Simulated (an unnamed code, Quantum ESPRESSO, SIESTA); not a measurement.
## HgI2 (Cmc2_1, 6 atoms in the cell) computed with different codes at matched settings

Self-consistent single point.

```xyz
6
Lattice="2.4666 -3.7021 0.0000 2.4666 3.7021 0.0000 0.0000 0.0000 13.9043" Properties=species:S:1:pos:R:3 pbc="T T T"
Hg     2.4666    -1.1588     0.0174
Hg     2.4666     1.1588     6.9695
I      2.4666    -0.7600     8.7750
I      2.4666     0.7600     1.8229
I      2.4666     3.0730     5.1577
I      2.4666    -3.0730    12.1098
```

Shared settings, as the unnamed code writes them: kpoints.mp_grid.grid = 4 4 1; magnetization.spin_orbit = true; scf.occupations.method = fixed. Potentials and cutoffs stand in the table.

| code | model | pressure (GPa) | largest force (eV/Å) | gap on the mesh (eV) | cutoff |
|---|---|---|---|---|---|
| SIESTA | GGA PBEsol with spin-orbit coupling, numerical atomic orbitals DZP, PseudoDojo PBEsol fully relativistic norm-conserving potentials (rewritten from UPF to PSML) | – | 0.401 | 2.309 | grid 350 Ry |
| Quantum ESPRESSO | PBEsol, spin-orbit coupling, PseudoDojo fully relativistic norm-conserving (PBESOL) pseudopotentials | -0.50 | 0.062 | 1.932 | 70 Ry |
| unnamed code | PBEsol with spin-orbit coupling, PAW files made with PBE | -0.48 | 0.052 | 1.937 | 30.9 Ry |

Size of the force on each atom (eV/Å): Sizes of forces hide their directions.

```csv
code,Hg1,Hg2,I3,I4,I5,I6
SIESTA,0.004,0.004,0.401,0.401,0.393,0.393
Quantum ESPRESSO,0.001,0.001,0.062,0.062,0.062,0.062
unnamed code,0.001,0.001,0.052,0.052,0.052,0.052
```

A dash marks a value that a program does not give, or that is left out as unsure.

Gaps are read on the mesh.

The spread over the programs that give each value: pressure within 0.02 GPa; largest force within 0.349 eV/Å; gap on the mesh within 0.377 eV.

SIESTA uses small atom-centred bases, whose incompleteness enters pressures, forces and empty levels differently from a plane-wave cutoff. The unnamed code's pressure is given at a fixed set of plane waves, as the other plane-wave codes print theirs; with its correction for the finite basis it is -0.44 GPa. In the gap, SIESTA (by 0.374) lies more than 0.12 eV from the median of the plane-wave programs. In the force vectors, SIESTA (by 0.355) lies more than 0.08 eV/Å from the median of the plane-wave programs.

The starting cell comes from a database of computed structures (which also holds hypothetical and non-ambient phases and stackings), without a prior relaxation at this level. Its lattice was rescaled by a random factor within 2.5 % of one.

Left out of this page: Elk (with a known weakness of the program).

Keys are those of the unnamed code.
